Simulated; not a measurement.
# Cl on the 1x1 (100) surface of monoclinic ZrO2 (cut with top plane 2 O), one in a 1x1 cell, started at the site 'bridge O-O (span 5.2 Å)'

Host crystal: monoclinic ZrO2, with a band gap (PBE, scalar-relativistic without spin-orbit coupling).

The numbers are results of PBE (plane waves to 420 eV, PAW), not measurements.

Model: 25-atom slab, 9.4 Å thick at the start under the adsorbate (thin: gaps and levels are the slab's own), 4x4x1 mesh, Fermi-Dirac 0.01 eV, dipole correction, 12 atoms held, the rest relaxed; no symmetry held; spin-polarised, ending with about 1.0 μB a cell; orders that need a larger cell were not tried, no spin-orbit, no U, no dispersion correction. At the end it is bonded to Zr. In PBE it is, or lies within 0.03 eV of, the lowest of the starts that converged.

```yaml
adsorption energy against ½ Cl2(g): 0.11 eV
gap_of_the_slab_on_its_k_mesh: 0.62 eV
highest_filled_level_below_the_top_vacuum_level: 7.68 eV
change_of_the_step_from_the_bottom_to_the_top_vacuum_level_against_the_clean_slab: 0.43 eV
energy_released_by_relaxation: 0.41 eV
height of the binding atom over the mean of the host atoms within 0.3 Å of the top one: 0.980 Å
magnetic_moment_of_the_cell: 1.00 μB
nearest_host_atoms_of_the_binding_atom: O at 2.40 Å, Zr at 2.63 Å, O at 3.10 Å
largest_move_of_a_host_atom: 0.20 Å
caution: the clean host was not checked against rearrangement in a larger or rattled cell
note: in the relaxation the adsorbate left its starting site by 1.0 Å
cost: roughly 30 core-minutes
```

A negative adsorption energy means that the adsorbate is more stable on the surface than in its reference.
